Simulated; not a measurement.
Consider the energy of the reaction as written. Reaction: Si (diamond) + 24 Al2O3 (corundum) → cell A + Al (fcc). The sign is products less reactants.

Cell A: a cell of composition Al47SiO72, 3.86 g/cm³, strained in plane, with a, b and their angle held at those of Al2O3 (corundum, R-3c); spin state with PBE: net moment 0.9 μB a cell, k-point mesh 3×3×2.
```yaml
crystal:
  lattice:
    - [9.61603, 0.00000, 0.00002]
    - [-4.80801, 8.32773, -0.00001]
    - [0.00003, 0.00001, 13.15573]
  atoms:
    - { symbol: Al, position: [0.00002, 0.00009, 0.14764] }
    - { symbol: Al, position: [0.33323, 0.16657, 0.18513] }
    - { symbol: Al, position: [0.16693, 0.33343, 0.01910] }
    - { symbol: Al, position: [0.16686, 0.33337, 0.31369] }
    - { symbol: O, position: [0.34688, 0.00025, 0.25023] }
    - { symbol: O, position: [0.48645, 0.16666, 0.08361] }
    - { symbol: O, position: [0.99997, 0.34692, 0.25013] }
    - { symbol: O, position: [0.33322, 0.31960, 0.08382] }
    - { symbol: O, position: [0.15293, 0.15287, 0.25006] }
    - { symbol: O, position: [0.18030, 0.01343, 0.08375] }
    - { symbol: Al, position: [0.33163, 0.16483, 0.48007] }
    - { symbol: Al, position: [0.16428, 0.33050, 0.51707] }
    - { symbol: Al, position: [0.99939, 0.99962, 0.35147] }
    - { symbol: Al, position: [0.99881, 0.99937, 0.64841] }
    - { symbol: O, position: [0.18051, 0.16667, 0.58344] }
    - { symbol: O, position: [0.31956, 0.33273, 0.41633] }
    - { symbol: O, position: [0.33383, 0.01553, 0.58345] }
    - { symbol: O, position: [0.16692, 0.48630, 0.41667] }
    - { symbol: O, position: [0.48817, 0.32465, 0.58189] }
    - { symbol: O, position: [0.01318, 0.17986, 0.41650] }
    - { symbol: Al, position: [0.16503, 0.33233, 0.81594] }
    - { symbol: Al, position: [0.99964, 0.99956, 0.85267] }
    - { symbol: Al, position: [0.33088, 0.16535, 0.68758] }
    - { symbol: Al, position: [0.33351, 0.16736, 0.98116] }
    - { symbol: O, position: [0.01336, 0.33322, 0.91692] }
    - { symbol: O, position: [0.15112, 0.99807, 0.75017] }
    - { symbol: O, position: [0.16469, 0.17866, 0.91829] }
    - { symbol: O, position: [0.99887, 0.15198, 0.75025] }
    - { symbol: O, position: [0.31944, 0.48587, 0.91732] }
    - { symbol: O, position: [0.34234, 0.34048, 0.75396] }
    - { symbol: Al, position: [0.99992, 0.50005, 0.14764] }
    - { symbol: Al, position: [0.33322, 0.66677, 0.18513] }
    - { symbol: Al, position: [0.16663, 0.83337, 0.01925] }
    - { symbol: Al, position: [0.16662, 0.83338, 0.31431] }
    - { symbol: O, position: [0.34697, 0.50013, 0.24998] }
    - { symbol: O, position: [0.48625, 0.66678, 0.08382] }
    - { symbol: O, position: [0.99975, 0.84675, 0.25023] }
    - { symbol: O, position: [0.33302, 0.81971, 0.08375] }
    - { symbol: O, position: [0.15325, 0.65312, 0.25023] }
    - { symbol: O, position: [0.18009, 0.51356, 0.08361] }
    - { symbol: Al, position: [0.33307, 0.66836, 0.48007] }
    - { symbol: Al, position: [0.16662, 0.83337, 0.51926] }
    - { symbol: Al, position: [0.00038, 0.49989, 0.35148] }
    - { symbol: Al, position: [0.00064, 0.49956, 0.64841] }
    - { symbol: O, position: [0.18159, 0.66617, 0.58345] }
    - { symbol: O, position: [0.31996, 0.83453, 0.41675] }
    - { symbol: O, position: [0.33634, 0.51180, 0.58190] }
    - { symbol: O, position: [0.16546, 0.98554, 0.41675] }
    - { symbol: O, position: [0.48604, 0.81948, 0.58345] }
    - { symbol: O, position: [0.01445, 0.68005, 0.41675] }
    - { symbol: Al, position: [0.16662, 0.83337, 0.81554] }
    - { symbol: Al, position: [0.00044, 0.50021, 0.85267] }
    - { symbol: Al, position: [0.33436, 0.66913, 0.68759] }
    - { symbol: Al, position: [0.33373, 0.66649, 0.98116] }
    - { symbol: O, position: [0.01319, 0.83275, 0.91682] }
    - { symbol: O, position: [0.15395, 0.49966, 0.74960] }
    - { symbol: O, position: [0.16726, 0.68056, 0.91682] }
    - { symbol: O, position: [0.00193, 0.65317, 0.75017] }
    - { symbol: O, position: [0.31944, 0.98681, 0.91682] }
    - { symbol: O, position: [0.34684, 0.84889, 0.75017] }
    - { symbol: Al, position: [0.49995, 0.99998, 0.14764] }
    - { symbol: Al, position: [0.83329, 0.16671, 0.18536] }
    - { symbol: Al, position: [0.66658, 0.33363, 0.01910] }
    - { symbol: Al, position: [0.66663, 0.33361, 0.31369] }
    - { symbol: O, position: [0.84682, 0.00003, 0.25013] }
    - { symbol: O, position: [0.98634, 0.16693, 0.08379] }
    - { symbol: O, position: [0.49988, 0.34696, 0.24998] }
    - { symbol: O, position: [0.83307, 0.31952, 0.08379] }
    - { symbol: O, position: [0.65309, 0.15318, 0.25013] }
    - { symbol: O, position: [0.68048, 0.01367, 0.08379] }
    - { symbol: Al, position: [0.83329, 0.16671, 0.48131] }
    - { symbol: Al, position: [0.66949, 0.33392, 0.51708] }
    - { symbol: Al, position: [0.50011, 0.00061, 0.35148] }
    - { symbol: Al, position: [0.50044, 0.00119, 0.64841] }
    - { symbol: O, position: [0.68039, 0.16733, 0.58311] }
    - { symbol: O, position: [0.82013, 0.33345, 0.41650] }
    - { symbol: O, position: [0.83267, 0.01319, 0.58311] }
    - { symbol: O, position: [0.66727, 0.48696, 0.41634] }
    - { symbol: O, position: [0.98682, 0.31961, 0.58311] }
    - { symbol: O, position: [0.51370, 0.18074, 0.41667] }
    - { symbol: Al, position: [0.66768, 0.33281, 0.81595] }
    - { symbol: Al, position: [0.49980, 0.00036, 0.85267] }
    - { symbol: Al, position: [0.83329, 0.16671, 0.68589] }
    - { symbol: Al, position: [0.83330, 0.16671, 0.98174] }
    - { symbol: O, position: [0.51413, 0.33369, 0.91732] }
    - { symbol: O, position: [0.65299, 0.00113, 0.75025] }
    - { symbol: O, position: [0.66678, 0.18025, 0.91692] }
    - { symbol: O, position: [0.50035, 0.15441, 0.74960] }
    - { symbol: O, position: [0.82135, 0.48614, 0.91830] }
    - { symbol: O, position: [0.84803, 0.34701, 0.75025] }
    - { symbol: Al, position: [0.49996, 0.50004, 0.14745] }
    - { symbol: Al, position: [0.83342, 0.66678, 0.18513] }
    - { symbol: Al, position: [0.66637, 0.83307, 0.01910] }
    - { symbol: Al, position: [0.66639, 0.83314, 0.31369] }
    - { symbol: O, position: [0.84713, 0.50018, 0.25006] }
    - { symbol: O, position: [0.98658, 0.66699, 0.08375] }
    - { symbol: O, position: [0.49982, 0.84708, 0.25006] }
    - { symbol: O, position: [0.83334, 0.81991, 0.08362] }
    - { symbol: O, position: [0.65303, 0.65303, 0.24998] }
    - { symbol: O, position: [0.68041, 0.51375, 0.08381] }
    - { symbol: Al, position: [0.83516, 0.66694, 0.48008] }
    - { symbol: Al, position: [0.66609, 0.83570, 0.51708] }
    - { symbol: Al, position: [0.49996, 0.50005, 0.35116] }
    - { symbol: Si, position: [0.49993, 0.50003, 0.63855] }
    - { symbol: O, position: [0.67536, 0.66366, 0.58190] }
    - { symbol: O, position: [0.81926, 0.83308, 0.41667] }
    - { symbol: O, position: [0.83333, 0.51396, 0.58345] }
    - { symbol: O, position: [0.66655, 0.98681, 0.41651] }
    - { symbol: O, position: [0.98447, 0.81841, 0.58345] }
    - { symbol: O, position: [0.51304, 0.68043, 0.41634] }
    - { symbol: Al, position: [0.66719, 0.83499, 0.81595] }
    - { symbol: Al, position: [0.49998, 0.50005, 0.84937] }
    - { symbol: Al, position: [0.83462, 0.66563, 0.68759] }
    - { symbol: Al, position: [0.83265, 0.66627, 0.98117] }
    - { symbol: O, position: [0.51386, 0.83532, 0.91829] }
    - { symbol: O, position: [0.65956, 0.50199, 0.75399] }
    - { symbol: O, position: [0.66631, 0.68057, 0.91733] }
    - { symbol: O, position: [0.49801, 0.65768, 0.75398] }
    - { symbol: O, position: [0.81975, 0.98665, 0.91692] }
    - { symbol: O, position: [0.84559, 0.84606, 0.74960] }
```

Reference: Al (fcc, Fm-3m), 1 atom in the cell, k-point mesh 26×26×26 on the run's own vectors. Conventional cell: a = 4.041 Å, b = 4.041 Å, c = 4.041 Å, α = 90.00°, β = 90.00°, γ = 90.00°.

Reference: Si (diamond, Fd-3m), 2 atoms in the cell, k-point mesh 10×10×10 on the run's own vectors. Conventional cell: a = 5.4697 Å, b = 5.4697 Å, c = 5.4697 Å, α = 90.00°, β = 90.00°, γ = 90.00°.

Reference: Al2O3 (corundum, R-3c), 40 atoms in the cell, the relaxed perfect crystal repeated, atoms not moved again, k-point mesh 3×3×5 on the run's own vectors.

Computed with an electronic-structure code (plane waves, PAW), its PAW set soft_1, cutoff 420 eV, 500 eV for r2SCAN. The structures are at rest with PBE, within the held lattices; other levels are single points on them. HSE06 runs on coarser k-point meshes, mended by the PBE difference between the two meshes. Some cells are metallic or hold partly filled levels, where a hybrid on a coarse mesh is less sure. Neutral cells; Fermi-Dirac smearing of at most 0.10 eV in the solids, energies taken to zero width. The lattices are those relaxed with PBE or held as stated, so at other levels the solids can be strained, which adds to the spread. Larger cells are relaxed from a start prepared with the learned potential CHGNet, on a coarser mesh till forces fall under 0.03 eV/Å, which some starts already meet. A dispersion term (D3(BJ), or D4 for r2SCAN) was computed beside these levels and is taken off wherever the name lacks it. Space groups of crystals are read within 0.01 Å. Static lattices, no vibrational contributions. The structures are the rest points that the relaxations reached, not proven lowest. Spin states are those reached from the starting moments, not proven ground states. No correction for cell size.

Task: Give the value at the level PBE.

Result: 5.14 eV, for Si (diamond) + 24 Al2O3 (corundum) → cell A + Al (fcc).

Task: List the value at the remaining levels and say how far they part.

Result: 
```csv
Method,value (eV),less PBE
r2SCAN,5.85,0.71
HSE06,5.79,0.65
```

The levels shown span 0.71 eV, from PBE (5.14) to r2SCAN (5.85).

The program is an electronic-structure code.
